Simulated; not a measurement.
Start of a relaxation of Ga(As,Sb) alloy cell Ga8As5Sb3 (zinc blende start), prepared with a machine-learned potential:

```
CELL_PARAMETERS angstrom
     -5.92578     5.92502     5.92624
      5.92578    -5.92493     5.92615
      5.92578     5.92493    -5.92615
ATOMIC_POSITIONS crystal
  Ga 0.99970 0.24957 0.73832
  Ga 0.00021 0.50245 0.50083
  Ga 0.98843 0.73785 0.23946
  Ga 0.26144 0.99855 0.76167
  Ga 0.98794 0.99003 0.00031
  Ga 0.25269 0.26268 0.51294
  Ga 0.24731 0.51024 0.25999
  Ga 0.49979 0.75061 0.75224
  Ga 0.23856 0.75023 0.98711
  Ga 0.50030 0.98862 0.49987
  Ga 0.51206 0.26238 0.25210
  Ga 0.74722 0.50920 0.74676
  Ga 0.51157 0.50102 0.99942
  Ga 0.73930 0.73801 0.48715
  Ga 0.76071 0.99786 0.24871
  Ga 0.75278 0.24955 0.01199
  Sb 0.25572 0.50360 0.00188
  As 0.25000 0.74345 0.74345
  Sb 0.24428 0.99616 0.49788
  As 0.50524 0.25400 0.00102
  Sb 0.25000 0.25187 0.25187
  As 0.50422 0.50848 0.75432
  As 0.50298 0.74750 0.50712
  As 0.74363 0.99600 0.99753
  Sb 0.50385 0.99971 0.24665
  Sb 0.75000 0.25538 0.75538
  As 0.75637 0.50390 0.50237
  As 0.99476 0.74579 0.99876
  As 0.75000 0.74825 0.24825
  Sb 0.99615 0.99280 0.74586
  As 0.99702 0.25415 0.49452
  As 0.99578 0.50009 0.25426
```

All values below come from PBE (plane waves to 420 eV, PAW). Scalar-relativistic, without spin–orbit coupling. Its k-point mesh 3×3×3, Fermi–Dirac width 0.01 eV.

Held fixed: nothing of the cell; free forces relaxed under 0.03 eV/Å.

Task: What does it relax into, and how much energy is released?

Result: The energy falls by 0.068 eV, and the end has space group C2, which the start had and the run cannot lower.

```
CELL_PARAMETERS angstrom
     -5.92581     5.92175     5.92291
      5.92581    -5.92320     5.92436
      5.92581     5.92320    -5.92436
ATOMIC_POSITIONS crystal
  Ga 0.00010 0.24935 0.73664
  Ga 0.00020 0.50400 0.50089
  Ga 0.98735 0.73672 0.23868
  Ga 0.26397 0.99980 0.76441
  Ga 0.98631 0.98979 0.00031
  Ga 0.25466 0.26463 0.51570
  Ga 0.24534 0.51104 0.25996
  Ga 0.49980 0.75069 0.75379
  Ga 0.23603 0.75045 0.98583
  Ga 0.49990 0.98654 0.49926
  Ga 0.51369 0.26400 0.25348
  Ga 0.74502 0.50871 0.74424
  Ga 0.51265 0.50133 0.99937
  Ga 0.73864 0.73711 0.48509
  Ga 0.76136 0.99645 0.24848
  Ga 0.75498 0.24923 0.01370
  Sb 0.25323 0.50373 0.00021
  As 0.25000 0.74705 0.74705
  Sb 0.24677 0.99698 0.50050
  As 0.50924 0.25417 0.00484
  Sb 0.25000 0.25305 0.25305
  As 0.50374 0.50760 0.75426
  As 0.49945 0.74486 0.50328
  As 0.74643 0.99641 0.00075
  Sb 0.50272 0.99942 0.24643
  Sb 0.75000 0.25302 0.75302
  As 0.75357 0.50433 0.49998
  As 0.99076 0.74560 0.99493
  As 0.75000 0.74589 0.24589
  Sb 0.99728 0.99371 0.74670
  As 0.00055 0.25383 0.49541
  As 0.99626 0.50053 0.25386
```
